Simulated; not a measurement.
The reference is BeI₂ (space group Ibam, No. 72; a = 6.1834 Å, b = 11.3686 Å, c = 6.0057 Å; made of chains).

Levels (PAW): PBEsol (420 eV, no spin-orbit coupling); r2SCAN (500 eV, no spin-orbit coupling).

The geometry is relaxed with PBEsol.

| Item | Result |
|---|---|
| PBEsol band gap | 3.88 eV |
| PBEsol gap character | indirect, Σ₀–Γ (13 % along) → G₀–X (50 % along) |
| PBEsol pressure | 0.00 GPa |

With r2SCAN at the same geometry, the band gap rises by 0.48 eV, from 3.88 eV to 4.36 eV; the gap character remains indirect, Σ₀–Γ (13 % along) → G₀–X (50 % along); the pressure goes from zero to 0.84 GPa.

Single points use the geometry relaxed with PBEsol. Their cutoffs differ, which shifts pressures a little. With I present, leaving out spin-orbit coupling can change the band edges. No phonon test of stability was made. No dispersion term is included in the PBEsol runs.
